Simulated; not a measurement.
Start of a relaxation of Ga(As,Sb) alloy cell Ga2AsSb (zinc blende start), prepared with a machine-learned potential:

```yaml
crystal:
  lattice:
    - [11.96900, 0.00007, 0.00007]
    - [0.00007, 11.96775, -0.00012]
    - [0.00007, -0.00012, 11.96855]
  atoms:
    - { symbol: Ga, position: [0.49420, 0.98852, 0.99370] }
    - { symbol: Ga, position: [0.75108, 0.24903, 0.00055] }
    - { symbol: Ga, position: [0.75131, 0.98179, 0.24659] }
    - { symbol: Ga, position: [0.00137, 0.98044, 0.99941] }
    - { symbol: Ga, position: [0.24909, 0.24922, 0.98736] }
    - { symbol: Ga, position: [0.49866, 0.51948, 0.99950] }
    - { symbol: Ga, position: [0.75081, 0.75107, 0.99842] }
    - { symbol: Ga, position: [0.24893, 0.98109, 0.24767] }
    - { symbol: Ga, position: [0.49766, 0.24826, 0.24678] }
    - { symbol: Ga, position: [0.75241, 0.52042, 0.24726] }
    - { symbol: Ga, position: [0.49953, 0.98052, 0.50128] }
    - { symbol: Ga, position: [0.75110, 0.24805, 0.50330] }
    - { symbol: Ga, position: [0.75026, 0.98093, 0.75143] }
    - { symbol: Ga, position: [0.00646, 0.51279, 0.99372] }
    - { symbol: Ga, position: [0.24915, 0.75113, 0.99903] }
    - { symbol: Ga, position: [0.00066, 0.24875, 0.24669] }
    - { symbol: Ga, position: [0.24274, 0.51345, 0.24018] }
    - { symbol: Ga, position: [0.50399, 0.75663, 0.24233] }
    - { symbol: Ga, position: [0.00180, 0.98280, 0.50162] }
    - { symbol: Ga, position: [0.24868, 0.24788, 0.50107] }
    - { symbol: Ga, position: [0.49796, 0.50730, 0.50210] }
    - { symbol: Ga, position: [0.75626, 0.75534, 0.49517] }
    - { symbol: Ga, position: [0.25282, 0.98933, 0.75794] }
    - { symbol: Ga, position: [0.49358, 0.24138, 0.75792] }
    - { symbol: Ga, position: [0.75770, 0.51344, 0.75885] }
    - { symbol: Ga, position: [0.00029, 0.75034, 0.24798] }
    - { symbol: Ga, position: [0.00044, 0.52091, 0.50124] }
    - { symbol: Ga, position: [0.24363, 0.75555, 0.50735] }
    - { symbol: Ga, position: [0.00793, 0.25530, 0.75724] }
    - { symbol: Ga, position: [0.24319, 0.51250, 0.75728] }
    - { symbol: Ga, position: [0.49409, 0.75539, 0.75753] }
    - { symbol: Ga, position: [0.00220, 0.75080, 0.75187] }
    - { symbol: Sb, position: [0.62293, 0.11317, 0.12177] }
    - { symbol: Sb, position: [0.87797, 0.38650, 0.12157] }
    - { symbol: Sb, position: [0.87575, 0.11389, 0.37431] }
    - { symbol: Sb, position: [0.12837, 0.11692, 0.11955] }
    - { symbol: Sb, position: [0.37226, 0.38070, 0.11732] }
    - { symbol: As, position: [0.62671, 0.63617, 0.12138] }
    - { symbol: As, position: [0.87613, 0.86371, 0.12361] }
    - { symbol: Sb, position: [0.37427, 0.11299, 0.37488] }
    - { symbol: Sb, position: [0.62870, 0.38155, 0.37047] }
    - { symbol: As, position: [0.87821, 0.63673, 0.37282] }
    - { symbol: Sb, position: [0.62239, 0.11430, 0.62844] }
    - { symbol: Sb, position: [0.88043, 0.38299, 0.62728] }
    - { symbol: Sb, position: [0.87795, 0.11595, 0.87408] }
    - { symbol: As, position: [0.12118, 0.63709, 0.11932] }
    - { symbol: As, position: [0.37450, 0.86760, 0.11900] }
    - { symbol: Sb, position: [0.12283, 0.38413, 0.37579] }
    - { symbol: Sb, position: [0.37205, 0.63740, 0.37184] }
    - { symbol: As, position: [0.62666, 0.86778, 0.37300] }
    - { symbol: Sb, position: [0.12566, 0.11535, 0.63057] }
    - { symbol: Sb, position: [0.36999, 0.37919, 0.63398] }
    - { symbol: Sb, position: [0.62763, 0.63715, 0.62837] }
    - { symbol: As, position: [0.87748, 0.86524, 0.62668] }
    - { symbol: As, position: [0.37165, 0.11572, 0.87700] }
    - { symbol: Sb, position: [0.62162, 0.38134, 0.87625] }
    - { symbol: As, position: [0.88011, 0.63685, 0.87918] }
    - { symbol: As, position: [0.12327, 0.86579, 0.37405] }
    - { symbol: As, position: [0.12483, 0.63343, 0.63061] }
    - { symbol: As, position: [0.37129, 0.87034, 0.63042] }
    - { symbol: As, position: [0.12685, 0.38321, 0.87723] }
    - { symbol: As, position: [0.36966, 0.63363, 0.87555] }
    - { symbol: As, position: [0.62323, 0.86816, 0.87958] }
    - { symbol: As, position: [0.12743, 0.86519, 0.87373] }
```

Level of theory: PBE (plane waves to 420 eV, PAW). Scalar-relativistic, without spin–orbit coupling. Its k-point mesh 2×2×2 shifted by 0.5, 0.5, 0.5, Fermi–Dirac width 0.01 eV.

Held fixed: nothing of the cell; free forces relaxed under 0.03 eV/Å.

### Question
What does it relax into, and how much energy is released?

### Answer
The energy falls by 0.200 eV, and the end has space group P1.

```yaml
crystal:
  lattice:
    - [11.96437, 0.00032, 0.00024]
    - [0.00032, 11.95686, -0.00013]
    - [0.00024, -0.00013, 11.96124]
  atoms:
    - { symbol: Ga, position: [0.49290, 0.99208, 0.99431] }
    - { symbol: Ga, position: [0.75001, 0.24911, 0.00065] }
    - { symbol: Ga, position: [0.75010, 0.98483, 0.24782] }
    - { symbol: Ga, position: [0.00018, 0.98349, 0.99983] }
    - { symbol: Ga, position: [0.25009, 0.24931, 0.98701] }
    - { symbol: Ga, position: [0.49992, 0.51719, 0.99972] }
    - { symbol: Ga, position: [0.75091, 0.75051, 0.99928] }
    - { symbol: Ga, position: [0.24998, 0.98364, 0.24886] }
    - { symbol: Ga, position: [0.49877, 0.24906, 0.24807] }
    - { symbol: Ga, position: [0.75142, 0.51748, 0.24851] }
    - { symbol: Ga, position: [0.50011, 0.98239, 0.50023] }
    - { symbol: Ga, position: [0.75109, 0.24882, 0.50260] }
    - { symbol: Ga, position: [0.75079, 0.98373, 0.74985] }
    - { symbol: Ga, position: [0.00693, 0.50989, 0.99426] }
    - { symbol: Ga, position: [0.24917, 0.75040, 0.00032] }
    - { symbol: Ga, position: [0.99985, 0.24881, 0.24893] }
    - { symbol: Ga, position: [0.24207, 0.51058, 0.24051] }
    - { symbol: Ga, position: [0.50604, 0.75632, 0.24257] }
    - { symbol: Ga, position: [0.00082, 0.98553, 0.50214] }
    - { symbol: Ga, position: [0.24875, 0.24863, 0.49960] }
    - { symbol: Ga, position: [0.49890, 0.50269, 0.50227] }
    - { symbol: Ga, position: [0.75627, 0.75547, 0.49347] }
    - { symbol: Ga, position: [0.25443, 0.99189, 0.75665] }
    - { symbol: Ga, position: [0.49306, 0.24083, 0.75782] }
    - { symbol: Ga, position: [0.75716, 0.51065, 0.75820] }
    - { symbol: Ga, position: [0.00065, 0.74964, 0.24822] }
    - { symbol: Ga, position: [0.00009, 0.51783, 0.50026] }
    - { symbol: Ga, position: [0.24398, 0.75549, 0.50825] }
    - { symbol: Ga, position: [0.00809, 0.25708, 0.75685] }
    - { symbol: Ga, position: [0.24413, 0.51031, 0.75605] }
    - { symbol: Ga, position: [0.49275, 0.75499, 0.75643] }
    - { symbol: Ga, position: [0.00043, 0.75079, 0.75100] }
    - { symbol: Sb, position: [0.62314, 0.11694, 0.12288] }
    - { symbol: Sb, position: [0.87703, 0.38294, 0.12278] }
    - { symbol: Sb, position: [0.87507, 0.11661, 0.37513] }
    - { symbol: Sb, position: [0.12693, 0.11852, 0.12111] }
    - { symbol: Sb, position: [0.37315, 0.37980, 0.11912] }
    - { symbol: As, position: [0.62705, 0.63374, 0.12247] }
    - { symbol: As, position: [0.87540, 0.86711, 0.12436] }
    - { symbol: Sb, position: [0.37498, 0.11617, 0.37490] }
    - { symbol: Sb, position: [0.62740, 0.37934, 0.37294] }
    - { symbol: As, position: [0.87730, 0.63383, 0.37272] }
    - { symbol: Sb, position: [0.62303, 0.11618, 0.62710] }
    - { symbol: Sb, position: [0.87901, 0.38193, 0.62725] }
    - { symbol: Sb, position: [0.87736, 0.11898, 0.87450] }
    - { symbol: As, position: [0.12293, 0.63241, 0.12046] }
    - { symbol: As, position: [0.37482, 0.87011, 0.12110] }
    - { symbol: Sb, position: [0.12307, 0.38179, 0.37460] }
    - { symbol: Sb, position: [0.37291, 0.63264, 0.37303] }
    - { symbol: As, position: [0.62711, 0.86988, 0.37242] }
    - { symbol: Sb, position: [0.12604, 0.11926, 0.62895] }
    - { symbol: Sb, position: [0.37107, 0.37636, 0.63108] }
    - { symbol: Sb, position: [0.62684, 0.63305, 0.62729] }
    - { symbol: As, position: [0.87688, 0.86800, 0.62506] }
    - { symbol: As, position: [0.37219, 0.11788, 0.87564] }
    - { symbol: Sb, position: [0.62283, 0.37929, 0.87639] }
    - { symbol: As, position: [0.87933, 0.63211, 0.87731] }
    - { symbol: As, position: [0.12350, 0.86839, 0.37553] }
    - { symbol: As, position: [0.12317, 0.63182, 0.62920] }
    - { symbol: As, position: [0.37264, 0.87214, 0.62950] }
    - { symbol: As, position: [0.12749, 0.38208, 0.87558] }
    - { symbol: As, position: [0.37107, 0.63179, 0.87710] }
    - { symbol: As, position: [0.62278, 0.87050, 0.87662] }
    - { symbol: As, position: [0.12664, 0.86895, 0.87529] }
```
